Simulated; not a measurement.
**How far PBE and PBEsol part for ZnTe**

The reference is ZnTe in the zinc blende structure (space group F-43m, No. 216; a = 6.1791 Å).

(Cell as relaxed with PBE.)

Levels (PAW): PBE (420 eV, spin-orbit coupling left out); PBEsol (420 eV, no SOC).

Each level relaxes its own structure.

```tsv
quantity	PBE	PBEsol
volume per atom	29.49 Å³	27.90 Å³
lattice parameter a	6.179 Å	6.066 Å
band gap	1.08 eV	1.24 eV
gap character	direct at Γ	direct at Γ
electron mass	0.077 mₑ	0.083 mₑ
hole mass (degenerate bands, along [100])	0.078, 0.48, 0.48 mₑ	0.084, 0.44, 0.44 mₑ
```

PBE's volume per atom lies 1.59 Å³ above PBEsol's (5.7 %); PBE's lattice parameter a lies 0.113 Å above PBEsol's (1.9 %); PBE's band gap lies 0.16 eV below PBEsol's; the two agree on the gap character. Neither level is exact; PBEsol is the comparison here, not a measurement.

Spin-orbit coupling, missing from the scalar runs, can matter with Te. Effective masses come from finite differences of ±0.01 Å⁻¹. Whether these cells are dynamically stable was not tested.
